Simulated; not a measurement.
# Fault energy of cubic InP on sliding a {111} glide plane along <112>

Cell of 6 layers at fixed height, atoms free along the normal alone. Materials are held in the type named, stable or not.

Method: PBE (plane waves to 420 eV, PAW). No spin–orbit coupling; PBE gaps are too small against experiment.

```tsv
slide (a/6<112>)	γ (mJ/m²)
0.2	489
0.4	969
0.5	1035
0.6	976
0.8	507
1.25	(withheld)
```

Task: Some entries are withheld; supply them.

Result: 
- 1.25, γ (mJ/m²): 1435
